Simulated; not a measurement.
The starting structures come from a database of crystals and need not be the phases stable at ambient conditions.

 Where the default PAW files enter, the runs use the earlier of the program's two default sets.

**Evanescent states of ScF3 (R32, not sure to be the ambient phase, 4 atoms a cell, 16.8 Å³ an atom, -3 GPa at this level) along the normal of (001)**

Computed with r2SCAN (plane waves, PAW).

No gap correction and no spin-orbit coupling; mid-gap values are interpolated between computed energies.

Energies count from the valence-band top; κ is the least over a 6×6 mesh across the current.

```csv
E (eV),κ (1/Å),where
0.15,0.338,Γ
0.47,0.468,Γ
0.78,0.516,Γ
1.08,0.553,Γ
1.40,0.582,Γ
1.71,0.605,Γ
2.02,0.622,Γ
2.33,0.635,Γ
2.63,0.644,Γ
2.94,0.649,Γ
3.25,0.651,Γ
3.56,0.650,Γ
3.88,0.646,Γ
4.18,0.639,Γ
4.50,0.629,Γ
4.80,0.615,Γ
5.12,0.597,Γ
5.42,0.574,Γ
5.74,0.544,Γ
6.04,0.499,Γ
6.36,0.420,Γ
6.67,0.261,Γ
```

Problem. How thick must the barrier be to attenuate the transmission by 10^4 when the electrodes' Fermi level lies at 6.36 eV, and what attenuation does that film give at 3.25 eV?

Solution. d = 4 ln 10 / (2 × 0.420) = 11.0 Å. At 3.25 eV it gives 4 × 0.651/0.420 = 6.2 decades.
